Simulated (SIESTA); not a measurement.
Checking a run of SIESTA on Sn2P3O10 (C2/c, 30 atoms in the cell). The aim is a self-consistent single point with DFT, GGA PBEsol, numerical atomic orbitals DZP, PseudoDojo PBEsol standard norm-conserving potentials (rewritten from UPF to PSML).

Cell that was meant: a = 7.6679 Å, b = 7.6679 Å, c = 10.1417 Å, α = 111.26°, β = 111.26°, γ = 86.46°.

Part of the input:

```
XC.authors                   PBEsol
PAO.BasisSize                DZP
PAO.EnergyShift              0.01 Ry
MeshCutoff                   30 Ry
%block kgrid.MonkhorstPack
    3   0   0  0.0
    0   3   0  0.0
```

Log, with long lists cut:

```
reinit: Reading from file input.fdf

reinit: System Name: Sn2P3O10
reinit: System Label: Sn2P3O10

   [... lines left out ...]
        5.586661    5.252178    0.000000
       -5.046340    0.000000    8.797053

outcell: Cell vector modules (Ang)   :    7.667865    7.667865   10.141681
outcell: Cell angles (23,13,12) (deg):    111.2557    111.2557     86.4649
outcell: Cell volume (Ang**3)        :    516.2487
new_DM -- step:     1
Initializing Density Matrix...

Attempting to read DM from file... Failed...
DM filled with atomic data:

InitMesh: MESH = 24 x 24 x 30 = 17280
InitMesh: Mesh cutoff (required, used) =    30.000    31.375 Ry

stepf: Fermi-Dirac step function
        iscf     Eharris(eV)        E_KS(eV)     FreeEng(eV)     dDmax    Ef(eV) dHmax(eV)
   scf:    1   -18507.670828   -18612.360165   -18612.442324  1.632434 -5.008542 11.259538
   scf:    2   -18666.464892   -18643.746563   -18643.820273  0.095038 -5.097985  4.323257
   scf:    3   -18653.223379   -18650.950235   -18651.020150  0.134003 -5.136119  1.539083
   scf:    4   -18650.975161   -18651.129421   -18651.198002  0.028123 -5.288639  1.082805
   scf:    5   -18651.406220   -18651.296133   -18651.365019  0.027269 -5.319717  0.580183
   scf:    6   -18651.310376   -18651.323457   -18651.392995  0.032364 -5.382367  0.324610
   scf:    7   -18651.329517   -18651.334148   -18651.403465  0.006651 -5.405251  0.122983
   scf:    8   -18651.335793   -18651.335637   -18651.405113  0.002573 -5.404951  0.013917
   scf:    9   -18651.335554   -18651.335623   -18651.405152  0.000753 -5.406733  0.022984
   scf:   10   -18651.335759   -18651.335726   -18651.405228  0.000618 -5.406965  0.004955
   scf:   11   -18651.335717   -18651.335723   -18651.405231  0.000130 -5.406821  0.001158
   scf:   12   -18651.335729   -18651.335726   -18651.405233  0.000057 -5.406698  0.000698
SCF Convergence by DM+H criterion
max |DM_out - DM_in|         :     0.0000566066
max |H_out - H_in|      (eV) :     0.0006979039
SCF cycle converged after 12 iterations

Using DM_out to compute the final energy and forces

siesta: E_KS(eV) =           -18651.3357

siesta: E_KS - E_eggbox =    -18651.3357

siesta: Atomic forces (eV/Ang):
     1   14.294129   21.633919  -11.725274
     2  -14.294129  -21.633919   11.725274
     3  -14.294142   21.633942   11.725301
   [... 27 lines left out ...]
   Tot    0.000000    0.000000    0.000000
   Max   76.788899
   Res   24.362562    sqrt( Sum f_i^2 / 3N )
   Max   76.788899    constrained

Stress tensor Voigt[x,y,z,yz,xz,xy] (kbar):      -27.24       -4.24     -209.89       -0.00       33.17       -0.00
   [... lines left out ...]
siesta: FreeEng =    -18651.405233
   [... lines left out ...]
siesta:    -0.000000   -0.002644   -0.000000
siesta:     0.020706   -0.000000   -0.131001

siesta: Cell volume =        516.248686 Ang**3

siesta: Pressure (static):
siesta:                Solid            Molecule  Units
siesta:           0.00054692          0.00272276  Ry/Bohr**3
siesta:           0.05021615          0.24999214  eV/Ang**3
siesta:          80.45514573        400.53156358  kBar
```

**Question.** Can these results be used? Check the input.

**Answer.** The run is not sound. The fault is a real-space grid far too coarse for these potentials. MeshCutoff sets the grid on which SIESTA represents the density and integrates the potential terms, not the DZP basis, which stays the same. On so coarse a grid these integrals are inaccurate, and energies, stress and above all the forces go wrong. To fix it, raise the mesh cutoff and check convergence. The run converged in 12 iterations without an error; against the sound input the free energy goes up by 174 meV/atom, the pressure goes from 1.11 to 8.05 GPa and the largest force goes from 1.004 to 79.63 eV/Å.

An input that runs soundly differs in these lines (not the only fix; some lines may just follow from the change or write a value another way):
```diff
-MeshCutoff                   30 Ry
+MeshCutoff                   300 Ry
```

With that input, the run converged in 14 iterations: free energy E − TS -18656.6355 eV; Fermi level (on the code's own zero) -5.67 eV; pressure 1.11 GPa; largest force (vector length) 1.004 eV/Å (DFT, GGA PBEsol, numerical atomic orbitals DZP, PseudoDojo PBEsol standard norm-conserving potentials (rewritten from UPF to PSML)).

On the sound input: the starting cell comes from a database of computed structures (which also holds hypothetical and non-ambient phases and stackings), without a prior relaxation at this level. Its lattice was rescaled by a random factor within 2.5 % of one. Values carry the incompleteness of an atom-centred basis. Forces in this geometry exceed 1 eV/Å. The run gives no clean gap (levels at the Fermi energy touch, overlap or are partly filled at this smearing), which alone does not show that the compound is a metal.
